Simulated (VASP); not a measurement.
**NbC: energy against strain**

NbC (rock salt, Fm-3m, 11.259 Å³/atom and stress up to 0.09 GPa in the relaxed cell, cube axes along x, y and z) under an equal strain ε along x and y, with z held. PBE in VASP (plane waves, PAW), 600 eV, 18×18×18 Γ-centred mesh, Methfessel-Paxton smearing 0.10 eV; ions are relaxed, or left where forces stay under 0.02 eV/Å, within the symmetry of each cell.

Here s stands for strain and y for E less E0.

| strain (%) | E less E0 (meV/atom) |
|---|---|
| -3.00 | ? |
| -1.50 | 13.08 |
| -1.00 | 5.75 |
| -0.50 | 1.45 |
| 0.00 | 0.00 |
| 0.50 | 1.25 |
| 1.00 | 5.04 |
| 1.50 | 11.22 |

Problem. Fit y against s with a parabola, and predict the withheld value at s = -3.00.

Solution. Least squares gives y = -0.001 - 0.5143·s + 5.4000·s². Residuals (row less fit): 0.160, -0.163, -0.156, 0.001, 0.158, 0.155, -0.158; standard error 0.194 (degrees of freedom: 4). Twice the quadratic coefficient over the volume, 2 × 5.4000 meV × 10⁴ × 0.1602 / 11.259 Å³, is the elastic constants 2(C11 + C12) = about 1500 GPa. At the withheld row, y = -0.001 - 0.5143 × (-3.0) + 5.4000 × (-3.0)² = 50.142 meV/atom. The calculation gives 54.95 meV/atom, 4.808 meV/atom above the prediction (8.7 % of the range of y in the table). The row lies outside the fitted rows, so this is an extrapolation. From the scatter of the fitted rows alone, a prediction at this place has a standard error of 0.742 meV/atom, so the miss is 6.5 times that.

A polynomial of degree 3 through the 12 other runs of the series gives 54.72 there, so most of the miss is curvature that the fit leaves out. In a metal these values are sensitive to mesh and smearing; energies are taken to zero smearing, stresses follow the free energy. The runs aren't spin-polarised. For NbC: vASP warned that the highest band is occupied, so more bands are needed. For NbC: the electron count is odd and the run is not spin-polarised, which forces a metal. Rows are the converged runs of the series near zero and its far end, less any whose ions stayed unrelaxed beside relaxed ones; series whose fitted rows scatter by over a few per cent of the range, as at a crossing or softening among them, aren't shown in this form. Most that stay on the fit to the last digits aren't either.
